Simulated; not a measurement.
End structure of CH3 on the 1x1 (110) surface of bcc W, one in a 2x2 cell, started at the site 'bridge W-W (span 2.8 Å)':

```yaml
crystal:
  lattice:
    - [5.51535, 0.00000, 0.00000]
    - [-1.83845, 5.19992, 0.00000]
    - [0.00000, 0.00000, 26.00000]
  atoms:
    - { symbol: W, position: [0.25000, 0.25000, 0.37289] }
    - { symbol: W, position: [0.25000, 0.75000, 0.37289] }
    - { symbol: W, position: [0.75000, 0.25000, 0.37289] }
    - { symbol: W, position: [0.75000, 0.75000, 0.37289] }
    - { symbol: W, position: [0.00000, 0.00000, 0.45653] }
    - { symbol: W, position: [0.00000, 0.50000, 0.45653] }
    - { symbol: W, position: [0.50000, 0.00000, 0.45653] }
    - { symbol: W, position: [0.50000, 0.50000, 0.45653] }
    - { symbol: W, position: [0.24887, 0.25013, 0.54386] }
    - { symbol: W, position: [0.24798, 0.75194, 0.54287] }
    - { symbol: W, position: [0.74991, 0.25002, 0.54348] }
    - { symbol: W, position: [0.74979, 0.75106, 0.54386] }
    - { symbol: W, position: [0.00320, 0.99662, 0.62827] }
    - { symbol: W, position: [0.99377, 0.50078, 0.62842] }
    - { symbol: W, position: [0.49912, 0.00604, 0.62842] }
    - { symbol: W, position: [0.49443, 0.50542, 0.62627] }
    - { symbol: C, position: [0.83467, 0.16513, 0.69364] }
    - { symbol: H, position: [0.94082, 0.05898, 0.71591] }
    - { symbol: H, position: [0.91033, 0.36923, 0.70873] }
    - { symbol: H, position: [0.63057, 0.08948, 0.70873] }
```

Model: 20-atom slab, 6.6 Å thick at the start under the adsorbate (thin: gaps and levels are the slab's own), 6x6x1 mesh, Fermi-Dirac 0.1 eV, dipole correction, 8 atoms held, the rest relaxed; no symmetry held; no spin, no spin-orbit, no U, no dispersion correction. At the end it is bonded to 3 W. In PBE it is, or lies within 0.03 eV of, the lowest of the starts that converged.

A negative adsorption energy means that the adsorbate is more stable on the surface than in its reference.

**Question.** What adsorption energy against CH4(g) − ½ H2(g) does PBE give?

**Answer.** -1.0 kJ/mol

**Question.** Predict the work function of the top face from PBE.

**Answer.** 3.70 eV

**Question.** What is the computed change of the step from the bottom to the top vacuum level, against the clean slab (PBE)?

**Answer.** -1.11 eV
